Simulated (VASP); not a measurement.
**Au: energy against strain**

Au (fcc, Fm-3m, 16.991 Å³/atom at rest, cube axes along x, y and z) under a strain ε along a cube axis (axis z), the other axes held. PBEsol in VASP (plane waves, PAW), 480 eV, 18×18×18 Γ-centred mesh, Methfessel-Paxton smearing 0.10 eV; the cell holds one atom, so there are no internal positions to relax.

Here s stands for strain and y for E less E0.

```
strain (%)  E less E0 (meV/atom)
----------  --------------------
-1.50                       2.68
-1.00                       1.26
-0.50                       0.37
0.00                        0.00
0.50                        0.14
1.00                        0.76
1.50                        1.87
3.00                           ?
```

Fit y of the 7 rows that show it with a parabola. Least squares gives y = 0.001 - 0.2614·s + 1.0105·s². Residuals (row less fit): 0.013, -0.013, -0.014, -0.001, 0.017, 0.010, -0.013; standard error 0.017 (degrees of freedom: 4). Twice the quadratic coefficient over the volume, 2 × 1.0105 meV × 10⁴ × 0.1602 / 16.991 Å³, is the elastic constant C11 = 191 ± 1.4 GPa.

Problem. What does the fit predict for y at s = 3.00, and how far is the calculated value from it?

Solution. y = 0.001 - 0.2614 × 3.0 + 1.0105 × 3.0² = 8.311 meV/atom. The calculation gives 7.96 meV/atom, 0.351 meV/atom below the prediction (4.4 % of the range of y in the table). The row lies outside the fitted rows, so this is an extrapolation. From the scatter of the fitted rows alone, a prediction at this place has a standard error of 0.063 meV/atom, so the miss is 5.6 times that.

One order more, fitted to all 13 runs of the series, follows each within 0.03, so the miss is the next term of a smooth law. In a metal these values are sensitive to mesh and smearing; energies are taken to zero smearing, stresses follow the free energy. Rows are the converged runs of the series near zero and its far end; series whose fitted rows scatter by over a few per cent of the range, as at a crossing or softening among them, aren't shown in this form. Most that stay on the fit to the last digits aren't either.
